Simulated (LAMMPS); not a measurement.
Size series of Si (diamond structure), shape sphere. The energies are at 0 K, before the particles are heated in steps.

Model: classical MD, pair style edip, file Si.edip, run in LAMMPS.

```
atoms  energy above bulk (eV/atom)
-----  ---------------------------
87                           0.741
705                          0.369
1683                         0.294
```

### Question
Fit a straight line, y = a + b x^(-1/3), to these rows (x is the first column, y the second) and predict the run at x = 175.

### Answer
Least squares gives a = 0.018791 and b = 3.193. At x = 175 the fit predicts 0.590 eV/atom. The run itself gave 0.546 eV/atom, so the fit is 8 % high.

Caution (all 4 runs): the potential energy dips on heating as the particle rearranges, so these 0 K energies belong to spheres as cut from the crystal, not to their most stable structures.
